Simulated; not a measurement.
**The (101) surface of beta Ga2O3 in its 1x1 cell (cut with top plane Ga, bottom plane Ga), outermost plane spacing 0.42 Å in the ideal cut (in the relaxation 6 Ga–Ga, 4 Ga–O bonds formed; 2 Ga–O bonds broke; O ended outermost)**

The numbers are results of PBE (plane waves to 420 eV, PAW), not measurements.

Slab: 50 atoms, Ga20O30, 11.6 Å thick at the start; k 8x2x1, smearing 0.025 eV, dipole-corrected; all atoms relaxed; held to the start's symmetry, so lower structures may exist; no spin (no spin-polarised run to compare, though such a face may carry moments), no spin-orbit, no U. Its gap by band count is narrow, 0.11 eV on this mesh, and the smearing reaches across it.

```
Item                                                                                                  Result
-------------------------------------------------------------------  ---------------------------------------
surface energy (mean of both faces)                                                                99 meV/Å²
surface energy before relaxation                                                                   2.73 J/m²
ionisation potential (bulk valence edge below the top vacuum level)                                  7.87 eV
energy released by relaxation                                                                        6.62 eV
cost                                                                 about 110 core-minutes (a rough figure)
```
